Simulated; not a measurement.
NH2 on the 1x1 (10-10) surface of wurtzite ZnO (cut with top plane O + Zn), one in a 2x1 cell, energies for each (34.7 Å²). Energies are against NH3(g) − ½ H2(g), without zero-point or thermal terms; each row is named by its start (#2, #3: further inequivalent places of a kind).

Calculation: PBE (plane waves to 420 eV, PAW).

Slab: 35 atoms, 9.4 Å thick at the start under the adsorbate (thin: gaps and levels are the slab's own); k 3x4x1, smearing 0.01 eV, dipole-corrected; 16 atoms held, the rest relaxed; each run with such symmetry as its start has; spin-polarised, no spin-orbit, no U, no dispersion correction.

A negative adsorption energy means that the adsorbate is more stable on the surface than in its reference. Starts that drift may end in the same place. Heights count from the host atoms within 0.3 Å of the top one. Moments of ungapped slabs depend on the mesh.

```csv
starting site,E_ads (eV),height (Å),nearest host atom (Å),bonded to,change of the vacuum step (eV),lateral drift (Å),moment (μB)
top O (the adsorbate broke or entered a bond of the host),2.46,1.06,O 1.45,O + Zn,-2.54,0.6,0.0
top Zn,1.58,1.97,Zn 1.96,Zn,-0.79,0.2,1.0
top Zn #2 (the adsorbate is not bonded to the surface),2.26,1.82,O 2.82,none within bonding distance,-0.37,1.3,1.0
over O at depth 0.9 Å (the adsorbate broke or entered a bond of the host),3.33,1.43,O 1.51,O,-0.30,0.9,0.2
hollow O-O-Zn-Zn-Zn (the adsorbate is not bonded to the surface),2.23,1.99,Zn 2.67,none within bonding distance,-0.60,0.3,1.0
hollow beside O (the adsorbate broke or entered a bond of the host),2.46,1.06,O 1.45,O + Zn,-2.54,0.8,0.0
bridge Zn-Zn (span 3.3 Å) (the adsorbate is not bonded to the surface),2.23,1.99,Zn 2.67,none within bonding distance,-0.62,0.4,1.0
bridge Zn-Zn (span 3.3 Å) #2,1.46,1.58,Zn 1.96,Zn,-1.00,0.8,1.0
```
